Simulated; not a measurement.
Results of HSE06 form with 20 % exact exchange (plane waves, PAW) for AlN (Fm-3m, No. 225, 2 atoms in the cell; start mp-1330; rocksalt structure, a high-pressure phase; AlN is wurtzite at ambient pressure).

Run with plane-wave cutoff 460 eV, 10×10×10 k mesh, Fermi–Dirac smearing 0.01 eV, scalar-relativistic PAW data made under PBE.

Cell (relaxed with PBEsol):

```cif
data_Al4N4
_chemical_formula_sum 'Al4 N4'
_space_group_name_H-M_alt 'Fm-3m'
_space_group_IT_number 225
_space_group_name_Hall '-F 4 2 3'
_cell_length_a 4.04530
_cell_length_b 4.04530
_cell_length_c 4.04530
_cell_angle_alpha 90.000
_cell_angle_beta 90.000
_cell_angle_gamma 90.000
loop_
_atom_site_label
_atom_site_type_symbol
_atom_site_symmetry_multiplicity
_atom_site_Wyckoff_symbol
_atom_site_fract_x
_atom_site_fract_y
_atom_site_fract_z
_atom_site_occupancy
Al1 Al 4 b 0.50000 0.50000 0.50000 1
N1 N 4 a 0.00000 0.00000 0.00000 1
```
(The calculation used a cell of 2 atoms; values per cell refer to that cell.)

Estimate the band gap and smallest direct gap on the k points sampled that the calculation returns.


* **band gap**: 5.74 eV (on the SCF k mesh) (indirect)
* **smallest direct gap on the k points sampled**: 6.87 eV

Note: cell and atoms aren't relaxed at this level (pressure -1.5 GPa).

The result took very roughly 60 core-seconds.

A start named mp-… is a Materials Project structure, which need not be a measured phase.

The program is an electronic-structure code.
